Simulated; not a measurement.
A structure of cubic SrZrO3 (0 0 1) on germanium (0 0 1) (film strained to the substrate, started from cuts of the bulks and a machine-learned relaxation; slabs Ge12 and Zr3O8Sr2, which can lie off the formulas) off equilibrium:

```xyz
25
Lattice="4.0729 0.0000 -0.0070 0.0000 4.0729 0.0030 -1.4076 -0.9968 29.4602" Properties=species:S:1:pos:R:3 pbc="T T T"
Ge     0.0055    -0.0182     2.8197
Ge     2.0403     0.1933     1.4703
Ge     2.0330     2.0361     5.6580
Ge    -0.0043     2.0207     4.2292
Ge    -0.0136     0.0072     8.5379
Ge     2.0212     0.0006     7.0918
Ge     2.0151     2.0461    11.4183
Ge    -0.0227     2.0428     9.9815
Ge    -0.0109     0.0102    14.2766
Ge     2.0171     0.0088    12.8544
Ge     2.1556     2.0518    17.1462
Ge     0.0890     2.0461    15.7199
Zr     0.2561     2.0508    19.7525
O      2.2839     2.0504    19.0375
O      0.2393     0.0142    19.9268
Sr     2.3120     0.0126    22.0558
Zr     0.2838     2.0453    24.0763
O      2.3209     2.0487    23.7319
O      0.2873     0.0104    23.7840
O      0.2857     2.0496    21.7397
Sr     2.3173    -0.0159    26.4352
Zr     0.2932     2.0339    28.3820
O      2.3246     2.0162    28.0248
O      0.2780    -0.0016    27.9723
O      0.2904     2.0579    26.0922
```

Computed with PBE (plane waves to 420 eV, PAW). Scalar-relativistic, without spin–orbit coupling; the runs are not spin-polarised. Its k-point mesh 6×6×1, Fermi–Dirac width 0.05 eV.

**Question.** What forces act on the atoms (eV/Å, in the order given), and what is the pressure?

**Answer.** 
```tsv
atom	Fx	Fy	Fz
Ge1	-0.009	0.264	0.213
Ge2	-0.032	-0.356	-0.002
Ge3	-0.010	0.083	0.046
Ge4	-0.028	-0.070	0.332
Ge5	-0.013	0.004	-0.012
Ge6	0.010	-0.020	0.042
Ge7	0.032	-0.004	-0.091
Ge8	0.004	-0.001	-0.006
Ge9	0.046	0.005	0.067
Ge10	0.015	-0.005	-0.145
Ge11	-0.019	0.037	-0.829
Ge12	0.060	-0.023	0.588
Zr13	-0.015	-0.002	0.793
O14	-0.027	-0.011	0.501
O15	-0.053	-0.001	-0.242
Sr16	0.001	-0.004	0.501
Zr17	0.003	0.011	0.874
O18	0.002	0.000	-0.245
O19	-0.011	0.007	-0.218
O20	-0.014	-0.002	-1.068
Sr21	0.012	0.029	0.222
Zr22	0.036	-0.098	-0.541
O23	0.039	0.018	0.181
O24	-0.049	0.128	-0.185
O25	0.019	0.009	-0.777
```

Pressure: 0.55 GPa.
